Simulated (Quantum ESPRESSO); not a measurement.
Input and output of a self-consistent single point for LiNbO3 (R3c, 10 atoms in the cell) (Quantum ESPRESSO).

Method: Wu-Cohen GGA, GBRV 1.5 ultrasoft (PBE) pseudopotentials (plane waves; Quantum ESPRESSO 7.5).

```
CELL_PARAMETERS angstrom
      2.57400     1.48610     4.62100
     -2.57400     1.48610     4.62100
      0.00000    -2.97220     4.62100
ATOMIC_POSITIONS crystal
  Li 0.28060 0.28060 0.28060
  Li 0.78060 0.78060 0.78060
  Nb 0.99900 0.99900 0.99900
  Nb 0.49900 0.49900 0.49900
  O  0.11001 0.35800 0.71949
  O  0.71949 0.11001 0.35800
  O  0.35800 0.71949 0.11001
  O  0.21949 0.85800 0.61001
  O  0.85800 0.61001 0.21949
  O  0.61001 0.21949 0.85800
```

Reference input (self-consistent single point, DFT, PBEsol, plane waves, GBRV 1.5 ultrasoft (PBESOL) pseudopotentials): ecutwfc = 40 Ry; ecutrho = 320 Ry; occupations = smearing; smearing = marzari-vanderbilt; degauss = 0.019992 Ry; potentials = {Li: li_pbesol_v1.4.uspp.F.UPF, Nb: nb_pbesol_v1.uspp.F.UPF, O: o_pbesol_v1.2.uspp.F.UPF}; K_POINTS = automatic 6 6 6 0 0 0; conv_thr = 1e-09 Ry. This run's input differs from it in these lines:

```diff
@@ -18,2 +18,3 @@
    degauss = 0.019992,
+   input_dft = 'wc',
 /
@@ -23,5 +24,5 @@
 ATOMIC_SPECIES
-Li     6.9400  li_pbesol_v1.4.uspp.F.UPF
-Nb    92.9064  nb_pbesol_v1.uspp.F.UPF
-O     15.9990  o_pbesol_v1.2.uspp.F.UPF
+Li     6.9400  li_pbe_v1.4.uspp.F.UPF
+Nb    92.9064  nb_pbe_v1.uspp.F.UPF
+O     15.9990  o_pbe_v1.2.uspp.F.UPF
 CELL_PARAMETERS alat
```

Output, abridged:

```
     Self-consistent Calculation

     iteration #  1     ecut=    40.00 Ry     beta= 0.70

     total energy              =    -456.84746138 Ry
     estimated scf accuracy    <       4.32715607 Ry

     iteration #  2     ecut=    40.00 Ry     beta= 0.70

     total energy              =    -455.21500880 Ry
     estimated scf accuracy    <      19.19492760 Ry

     iteration #  3     ecut=    40.00 Ry     beta= 0.70

     total energy              =    -459.11847435 Ry
     estimated scf accuracy    <       0.34900912 Ry

   [... 8 blocks of this kind left out ...]

     iteration # 12     ecut=    40.00 Ry     beta= 0.70

     total energy              =    -459.07270888 Ry
     estimated scf accuracy    <       0.00000001 Ry

     iteration # 13     ecut=    40.00 Ry     beta= 0.70
     End of self-consistent calculation

     the Fermi energy is     9.3174 ev

!    total energy              =    -459.07270888 Ry
     estimated scf accuracy    <          1.5E-10 Ry
     smearing contrib. (-TS)   =      -0.00000000 Ry
     internal energy E=F+TS    =    -459.07270888 Ry

     convergence has been achieved in  13 iterations

     Forces acting on atoms (cartesian axes, Ry/au):

     atom    1 type  1   force =     0.00000000    0.00000000   -0.00005089
     atom    2 type  1   force =     0.00000000    0.00000000   -0.00005089
     atom    3 type  2   force =     0.00000000    0.00000000   -0.00904948
     atom    4 type  2   force =     0.00000000    0.00000000   -0.00904948
     atom    5 type  3   force =    -0.00279121    0.00589877    0.00303345
   [... lines left out ...]

     Total force =     0.021783     Total SCF correction =     0.000011

          total   stress  (Ry/bohr**3)                   (kbar)     P=        7.47
   0.00006264   0.00000000  -0.00000000            9.22        0.00       -0.00
   0.00000000   0.00006264  -0.00000000            0.00        9.22       -0.00
   0.00000000  -0.00000000   0.00002703            0.00       -0.00        3.98

   JOB DONE.
```

The run converged in 13 iterations. Against the reference run the pressure goes from -0.32 to 0.75 GPa, the largest force goes from 0.159 to 0.233 eV/Å and the gap on the mesh moves little (3.584 to 3.588 eV).

The starting cell comes from a database of published, mostly measured structures (it also holds non-ambient and calculated ones), without a prior relaxation at this level.

Cost on one core of a shared machine: roughly 3 min.
